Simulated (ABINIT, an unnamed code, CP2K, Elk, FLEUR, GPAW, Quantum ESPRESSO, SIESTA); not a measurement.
**HgS (F-43m, 2 atoms in the cell) computed with different codes at matched settings**

Self-consistent single point, at a second geometry (lattice scaled by 0.98). First geometry:

```yaml
crystal:
  lattice:
    - [0.00000, 2.92363, 2.92363]
    - [2.92363, 0.00000, 2.92363]
    - [2.92363, 2.92363, 0.00000]
  atoms:
    - { symbol: Hg, position: [0.00000, 0.00000, 0.00000] }
    - { symbol: S, position: [0.25000, 0.25000, 0.25000] }
```

Shared settings, as the unnamed code writes them: kpoints.mp_grid.grid = 13 13 13; scf.occupations.method = fermi_dirac; scf.occupations.width = 0.05 eV. Potentials and cutoffs stand in the table.

```tsv
code	model	ΔF from the first geometry (meV/atom)	pressure (GPa)	cutoff
unnamed code	PBE, default PAW files	61.9	9.32	default
CP2K	PBE, GPW, DZVP-MOLOPT-SR-GTH basis, GTH-PBE potentials (GTH_POTENTIALS)	69.9	10.26	grid 500 Ry
ABINIT	PBE, norm-conserving pseudopotentials (PseudoDojo nc-sr-05 PBE standard)	61.1	9.25	33 Ha
GPAW	PBE, GPAW PAW datasets PBE (gpaw-data 1.0.1)	68.1	10.07	600 eV
Quantum ESPRESSO	PBE, GBRV 1.5 ultrasoft (PBE) pseudopotentials	64.7	9.70	40 Ry
SIESTA	GGA PBE, numerical atomic orbitals TZP, PseudoDojo PBE standard norm-conserving potentials (rewritten from UPF to PSML)	54.7	8.89	grid 350 Ry
Elk	PBE, all-electron FP-LAPW, Elk's shipped species files, APW+lo basis with extra local orbitals	70.7	–	rgkmax 7.5
FLEUR	PBE, all-electron FLAPW (FLEUR), scalar-relativistic valence	62.6	–	Kmax 4.5 1/bohr
```

A dash marks a value that a program does not give, or that is left out as unsure.

No clean gap comes from the unnamed code, CP2K, ABINIT, GPAW, Quantum ESPRESSO, SIESTA and Elk: levels at the Fermi energy touch, overlap or are partly filled at this smearing.

On the unnamed code's run: spin-orbit coupling is off.

The spread over the programs that give each value: ΔF from the first geometry within 16.0 meV/atom; pressure within 1.37 GPa.

CP2K and SIESTA use small atom-centred bases, whose incompleteness enters pressures, forces and empty levels differently from a plane-wave cutoff. Elk and FLEUR treat all electrons, but the usual bases taken here (sphere radii, linearisation, local orbitals, empty states) were not tested for convergence, so the values are no reference for the others. The unnamed code's pressure is given at a fixed set of plane waves, as the other plane-wave codes print theirs; with its correction for the finite basis it is 9.35 GPa.

The starting cell comes from a database of computed structures (which also holds hypothetical and non-ambient phases and stackings), without a prior relaxation at this level. Its lattice was rescaled by a random factor within 2.5 % of one. For this run, on top of that: lattice scaled by 0.98.

Keys are those of the unnamed code.
